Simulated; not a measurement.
Base system: MgTe in the zinc blende structure (space group F-43m, No. 216; a = 6.509 Å). Axes: x, y, z lie along the cube axes.

Computed with PBE/PAW, no spin-orbit coupling.

For the base:

```
Property                                    Result
-----------------------------  -------------------
Valence-band top at Γ          0.00, 0.00, 0.00 eV
Band gap                                   2.33 eV
Shortest interatomic distance              2.819 Å
```

Modification: biaxial strain +0.50 %, plane normal [001], relaxed out of plane (Cartesian); in-plane vectors clamped, the third vector and the atoms free.

Problem. What happens to the valence-band top at Γ, band gap, shortest interatomic distance and energy relative to the base?

Solution. The valence-band top at Γ (three highest levels, from the VBM) becomes 0.00, -0.03, -0.03 eV (base: 0.00, 0.00, 0.00 eV); the band gap decreases by 0.04 eV (2.33 eV → 2.29 eV); the shortest interatomic distance goes up by 0.003 Å to 2.822 Å; the energy stays essentially unchanged.

Spin-orbit coupling, missing from the scalar runs, can matter with Te. Stability against distortions was not tested.
